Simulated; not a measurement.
**How far to go with the plane-wave cutoff: Sc (P-3m1, 2 atoms in the cell)**

```
Sc
1.0
    1.65996    -2.87514     0.00000
    1.65996     2.87514     0.00000
    0.00000     0.00000     5.28581
Sc
2
Direct
  0.33333   0.66667   0.25946
  0.66667   0.33333   0.75000
```

Level of theory: PBE (plane waves, PAW).

Base settings: basis.ecutwfc = 30.9 Ry; kpoints.mp_grid.grid = 11 11 6; hamiltonian.xc = pbe; hamiltonian.pseudopotentials = {kind: paw} (the program's default PAW files); scf.occupations.method = fermi_dirac; scf.occupations.width = 0.0073 Ry.

The second cell is the first with its lattice scaled by 0.98.

The mesh stays at the base's, so the ladder's end is converged at best in this setting alone.

The first pressure column holds the program's estimate of the finite-basis (Pulay) stress, which hides part of the cutoff error; the other is without it.

Only quantities that move along the ladder and can be compared are tabulated.

The count of work is k-points × plane waves × bands × iterations; it is no time. 

The starting cell has typed, rounded lattice constants, without a prior relaxation at this level. Its lattice was rescaled by up to half a per cent. One atom was moved a little off its site on purpose.

```tsv
basis.ecutwfc	free energy less the last step's (meV/atom)	energy of the compressed cell less the first (meV/atom)	pressure (GPa)	pressure without the Pulay estimate (GPa)	largest difference of a force vector from the last step's (eV/Å)	count of work / last
10.7 Ry	15943.35	8.05	4.18	-322.88	0.039	0.071
12.5 Ry	6921.60	8.21	-1.82	-174.49	0.120	0.12
14 Ry	3354.49	6.60	-1.02	-99.79	0.057	0.099
15.4 Ry	1648.00	7.84	-0.72	-57.19	0.001	0.10
16.9 Ry	727.16	4.14	-1.37	-30.23	0.020	0.11
18.4 Ry	305.40	4.59	-1.14	-15.48	0.005	0.15
21.7 Ry	32.36	6.21	-0.95	-3.23	0.001	0.16
24.6 Ry	3.36	5.97	-0.97	-1.21	0.000	0.19
27.9 Ry	1.38	5.98	-0.97	-0.98	0.000	0.23
30.9 Ry	0.97	5.96	-0.97	-1.00	0.000	0.27
33.8 Ry	0.52	5.96	-0.97	-0.99	0.000	0.30
37.1 Ry	0.29	5.96	-0.97	-0.98	0.000	0.35
41.5 Ry	0.20	5.97	-0.97	-0.97	0.000	0.42
46.3 Ry	0.12	5.96	-0.97	-0.97	0.000	0.49
54 Ry	0.07	5.96	-0.97	-0.97	0.000	0.63
61.7 Ry	0.03	5.95	-0.97	-0.97	0.000	0.76
74.2 Ry	0.00	5.95	-0.97	-0.97	0.000	1.0
```

Coarsest basis.ecutwfc that holds the pressure without the Pulay estimate within 0.1 GPa of the last step, with all finer ones: 27.9 Ry, at 0.23 of the last step's count of work; the step before is off by 0.23 GPa.

Coarsest basis.ecutwfc that holds the free energy within 2 meV/atom of the last step, with all finer ones: 27.9 Ry, at 0.23 of the last step's count of work; the step before is off by 3.4 meV/atom.

Coarsest basis.ecutwfc that holds the energy of the compressed cell less the first within 0.2 meV/atom of the last step, with all finer ones: 24.6 Ry, at 0.19 of the last step's count of work; the step before is off by 0.26 meV/atom.

The energy difference between the two cells stays within 1 meV/atom of the last step's from 21.7 Ry on, the total only from 30.9 Ry on: much of the error is common to both cells and cancels.

Two neighbours can agree and both be off: 10.7 Ry and 12.5 Ry differ by 0.16 meV/atom in the energy of the compressed cell less the first, yet lie about 2.3 meV/atom from the last step.

At the lowest cutoff the pressure without the Pulay estimate lies 322 GPa under the last step's, the usual sign of Pulay stress in an incomplete plane-wave basis.

Keys are those of the program.
